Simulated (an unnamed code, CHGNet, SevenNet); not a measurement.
**Tetragonal perovskite PbTiO3: volume per atom by level of theory**

No measured value is used here.

| level (code) | value (Å³/atom) |
|---|---|
| CHGNet 0.3.0 | 14.49 |
| CHGNet-r²SCAN | 12.86 |
| SevenNet-0 | 14.26 |
| LDA (unnamed code) | [?] |
| PBE+SOC (unnamed code) | [?] |
| PBEsol (unnamed code) | 12.71 |
| PBEsol+SOC (unnamed code) | 12.82 |
| r²SCAN (unnamed code) | 13.24 |
| r²SCAN+SOC (unnamed code) | [?] |

Problem. Some entries are withheld; supply them.

Solution. 
- LDA (unnamed code), value (Å³/atom): 12.05
- PBE+SOC (unnamed code), value (Å³/atom): 14.14
- r²SCAN+SOC (unnamed code), value (Å³/atom): 13.29

Density-functional levels without +SOC have no spin–orbit coupling. PBE is known to stretch this crystal far too much along the polar axis (supertetragonality), which makes its volume too large: c is 4.80 Å with PBE+SOC, against 4.26 Å with PBEsol. CHGNet 0.3.0 and SevenNet-0, trained on PBE data, give similarly long cells (c of 5.01 and 4.84 Å). Cutoffs differ between the levels. The unnamed code's density-functional and Hartree–Fock values are scalar-relativistic unless marked +SOC, with PAW data made under PBE.

Machine-learned potentials (CHGNet 0.3.0, CHGNet-r²SCAN, SevenNet-0) are trained on DFT data: a solid inside that data is no test of them.
